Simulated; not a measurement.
Level of theory: PBE (plane waves to 420 eV, PAW).

Planar average of the electrostatic potential across the slab, in eV from the highest filled level, for the (331) surface of diamond, one Cl, on a one-bond C at depth 0.8 Å (bottom of the slab: built like the top, H on every dangling bond, free):

(z (Å), V (eV)): (3.83, 2.36); (4.12, 2.36); (4.42, 2.36); (4.71, 2.36); (5.01, 2.36); (5.30, 2.36); (5.59, 2.36); (5.89, 2.35); (6.18, 2.35); (6.48, 2.34); (6.77, 2.32); (7.07, 2.26); (7.36, 2.12); (7.66, 1.75); (7.95, 0.53); (8.24, -0.82); (8.54, -2.41); (8.83, -6.63); (9.13, -10.85); (9.42, -11.35); (9.72, -11.06); (10.01, -12.08); (10.31, -12.31); (10.60, -12.16); (10.89, -12.29); (11.19, -11.41); (11.48, -11.59); (11.78, -12.18); (12.07, -11.61); (12.37, -11.97); (12.66, -12.07); (12.96, -11.51); (13.25, -12.08); (13.54, -11.89); (13.84, -11.52); (14.13, -12.14); (14.43, -11.67); (14.72, -11.61); (15.02, -12.03); (15.31, -11.19); (15.61, -11.34); (15.90, -11.64); (16.19, -10.91); (16.49, -12.11); (16.78, -14.11); (17.08, -13.83); (17.37, -10.29); (17.67, -4.58); (17.96, -0.51); (18.26, 0.40); (18.55, 0.88); (18.84, 1.89); (19.14, 3.49); (19.43, 4.78); (19.73, 5.21); (20.02, 5.36); (20.32, 5.41); (20.61, 5.43); (20.91, 5.44); (21.20, 5.44); (21.49, 5.44); (21.79, 5.44); (22.08, 5.44); (22.38, 5.44); (22.67, 5.44); (22.97, 5.44)

Model: 51-atom slab, 10.3 Å thick at the start with caps and adatoms (thin: gaps and levels are the slab's own), 5x4x1 mesh, Fermi-Dirac 0.025 eV, dipole correction, 12 atoms held, the rest relaxed; no symmetry held; spin-polarised, ending with about 1.0 μB a cell; orders that need a larger cell were not tried, no spin-orbit, no U. It is one candidate, not shown to be the stable structure of the face.

Question: The surface cell has an area of 27.80 Å². What dipole along the normal does the step between the two vacuum levels imply?

Answer: the top vacuum level lies 3.08 eV above the bottom one; p = −ε₀ A ΔV (ε₀ = 0.005526 e/(V·Å)) gives -0.47 e·Å a cell.
